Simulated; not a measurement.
zinc blende InP, (111) cell, strained to GaSb (held in plane at the lattice of GaSb): strain +4.28 and +4.28 % in plane, -2.21 % along the normal after relaxing.

```
CELL_PARAMETERS angstrom
      4.39486     0.00000     0.00000
     -2.19743     3.80606     0.00000
      0.00000     0.00000    10.09449
ATOMIC_POSITIONS crystal
  In 0.00000 0.00000 0.99686
  P  0.00000 0.00000 0.25314
  In 0.33333 0.66667 0.33020
  P  0.33333 0.66667 0.58647
  In 0.66667 0.33333 0.66353
  P  0.66667 0.33333 0.91980
```

Values marked by level come from PBE (plane waves to 420 eV, PAW); r2SCAN (plane waves to 500 eV, PAW); PBE with spin-orbit coupling (plane waves to 420 eV, PAW); HSE06 (plane waves to 420 eV, PAW). Geometries and values that name no level are of the first. Values not marked SOC have no spin–orbit coupling; PBE gaps are too small against experiment. Its k-point mesh 9×9×3, Fermi–Dirac width 0.01 eV. HSE06 ran on meshes of its own (6×6×2); its edges and gaps are taken over the mesh and over extra points off it, mostly where PBE has its edges.

All levels ran on one geometry.

| level | mesh | gap (eV) | valence edge over the mean potential (eV) | conduction edge (eV) |
|---|---|---|---|---|
| PBE | 9×9×3 | 0.12 | 2.82 | 2.95 |
| r2SCAN | 9×9×3 | 0.34 | 2.66 | 3.00 |
| HSE06 | 6×6×2 | 0.61 | 2.44 | 3.04 |
| PBE+SOC | 9×9×3 | 0.11 | 2.84 | 2.94 |
